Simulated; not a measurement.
Checking a run of the unnamed code on Cr2O3 (R-3c, 10 atoms in the cell). The aim is a self-consistent single point with DFT, PBE, plane waves, PAW files.

Cell that was meant: a = 5.2711 Å, b = 5.2711 Å, c = 5.2711 Å, α = 55.75°, β = 55.75°, γ = 55.75°.

Part of the input:

Unnamed-code input:
```yaml
    - { symbol: O, position_ang: [-1.720862, 0.135043, 7.764792] }
    - { symbol: O, position_ang: [1.720862, -0.135044, 5.546280] }
basis:
  ecutwfc: 145.0
kpoints:
  mp_grid: { grid: [4, 4, 4] }
hamiltonian:
[...]
magnetization:
  spin_polarized: true
scf:
  occupations: { method: fermi_dirac, width: 0.1 }
output:
  forces: true
  eigenvalues: true
```

Output, abridged:

```
   [... lines left out ...]
Magnetic group: BNS 167.103 (UNI 1333), of the structure as read, at distance tolerance 4.5e-5 Å
k-points: 13 of 64
Initial density: superposition of atomic densities (chi_scale 0.1, normalization cell, long waves kept (reshape's long-wave potential 0.00 eV rms))
Starting moments: Σ|m| = 12 μB on 4 of 10 sites
Initial wavefunctions: pseudopotential atomic-orbital guess
Eigensolver: davidson
Functional: x = pbe(κ = 0.804, μ = 0.2195149727645171), c = pbe(β = 0.06672455060314922)
SCF iter   1: F=—  HF=-16710.284320 eV  |F-HF|=—  |Δ(HF+E_count)|=         —  Δρ=3.05e-1 (↑3.05e-1 ↓1.90e-1)  dr2=9.54e1  dr2_m=7.56e0  M=6.855 μB ∫|m|=6.958 μB  β_m=0.30  ethr=3.10e-3  ⟨swp⟩=6.0  Hψ=5510  notcnv=0
Mixer restart at iter 1: flushing history
all-band conjugate gradients solve this SCF's bands
preconditioner: auto → Kerker (q_TF=auto, 2.722 Å⁻¹)
   [... lines left out ...]
SCF iter  11: F=—  HF=-16636.395505 eV  |F-HF|=—  |Δ(HF+E_count)|=   8.17e-8  Δρ=1.21e-5 (↑1.21e-5 ↓1.09e-5)  dr2=2.19e-7  dr2_m=6.85e-8  M=6.256 μB ∫|m|=6.376 μB  β_m=1.00  ethr=4.63e-9  ⟨swp⟩=2.0  Hψ=2245  notcnv=0  defer=39
SCF iter  12: F=-16636.395505 eV  HF=-16636.395505 eV  |F-HF|=4.97e-9  |Δ(HF+E_count)|=   1.13e-7  Δρ=2.74e-6 (↑2.64e-6 ↓2.74e-6)  dr2=2.02e-8  dr2_m=2.61e-10  M=6.255 μB ∫|m|=6.374 μB  ethr=1.09e-10  ⟨swp⟩=7.5  Hψ=5318  notcnv=0
SCF 1 converged in 12 iterations: F = -16636.395505 eV  dr2 = 2.02e-8
Crystal: 10 atoms, lattice volume = 93.344 Å³
Initial density: read from a saved state, or passed on in memory by an earlier SCF of this step, an earlier step, the calling program or the single point that …
Starting moments: Σ|m| = 12 μB on 4 of 10 sites; this step starts from the density that it was given
Initial wavefunctions: those read from a saved state, or passed on in memory by an earlier step or the calling program
iter 1 solved again at ethr=2.20e-11 eV; its pass at ethr=1.09e-6 eV (dr2=2.02e-8 eV) is discarded
   [... lines left out ...]
preconditioner: auto → Kerker (q_TF=auto, 2.722 Å⁻¹)
spin=Collinear: Kerker preconditioning applied to the charge; magnetization (m = ρ↑ − ρ↓) channel mixes plain (no charge-response kernel on spin).
Crystal: 10 atoms, lattice volume = 93.344 Å³
preconditioner: auto → Kerker (q_TF=auto, 2.722 Å⁻¹)
spin=Collinear: Kerker preconditioning applied to the charge; magnetization (m = ρ↑ − ρ↓) channel mixes plain (no charge-response kernel on spin).
Crystal: 10 atoms, lattice volume = 93.344 Å³
preconditioner: auto → Kerker (q_TF=auto, 2.722 Å⁻¹)
spin=Collinear: Kerker preconditioning applied to the charge; magnetization (m = ρ↑ − ρ↓) channel mixes plain (no charge-response kernel on spin).
WARN: the starting moments were not kept: 2 of 4 ended reversed and 2 kept their direction, counting a site from 0.1 of the cell's largest site moment …
WARN: the input gives the sites of d and f metals, alone or with those of other elements on which it types a tenth of its largest moment or more, starting …
   [... lines left out ...]
  atom  10  O     -0.84209581     1.45855271     0.00000061
--- Stress (GPa, compression-positive) ---
      125.476833       0.000000       0.000000
        0.000000     125.476833       0.000003
        0.000000       0.000003      51.716511
  P = ⅓ Tr σ = 100.8901 GPa (1008.901 kbar)
  The stress holds the Pulay correction. Without it, at fixed plane waves, as pw.x and ABINIT print it: P = -1210.8352 GPa
```

**Question.** Can these results be used? Check the input.

**Answer.** The run is not sound. The fault is a basis or grid far too coarse for these potentials. Far below the cutoff that the potentials were made for, the basis cannot represent the orbitals near the nuclei, and energies, forces and above all the stress go wrong. To fix it, restore the cutoff that the potentials need and check convergence. The run converged, with 25 iterations in all over 3 SCF loops without an error; against the sound input the free energy goes up by 28.3 eV/atom, the pressure goes from 15.99 to 100.9 GPa, the largest force goes from 0.264 to 1.684 eV/Å and the size of the net moment goes from 1.20 to 0.00 μB/atom. The two runs ended in different magnetic orders: the sound one is ferromagnetic, while here two of the four Cr moments reversed, which leaves an antiferromagnet with about 1.41 μB on each Cr. The differences therefore hold the change of order besides that of the cutoff. At a fixed set of plane waves, without the program's Pulay estimate, the pressure is -1210.84 GPa against 15.45 GPa.

The sound input it was made from differs as follows (other fixes are possible). Bare numbers are read as eV here, so only the cutoff changes and the smearing width stays the same:
```diff
-  ecutwfc: 145.0
+  ecutwfc: 420.0 eV
-  occupations: { method: fermi_dirac, width: 0.1 }
+  occupations: { method: fermi_dirac, width: 0.1 eV }
```

With that input, the run converged in 11 iterations: free energy E − TS (on the zero of these files) -16919.8196 eV; pressure 15.99 GPa; largest force (vector length) 0.264 eV/Å; size of the cell's spin moment 11.98 μB (DFT, PBE, plane waves, PAW files).

On the sound input: the starting cell comes from a database of computed structures (which also holds hypothetical and non-ambient phases and stackings), without a prior relaxation at this level. Its lattice was rescaled by a random factor within 2.5 % of one. The magnetic order is ferromagnetic, as typed at the start, whereas real Cr2O3 is an antiferromagnet; other orders were not searched systematically. The program warned that, by what it read of turns of the moments, another magnetic order lies lower. With a pressure of about 16 GPa the cell is away from its equilibrium volume at this level. The unnamed code's pressure includes its estimate of the finite-basis (Pulay) stress. Without the estimate this run gives 15.45 GPa.
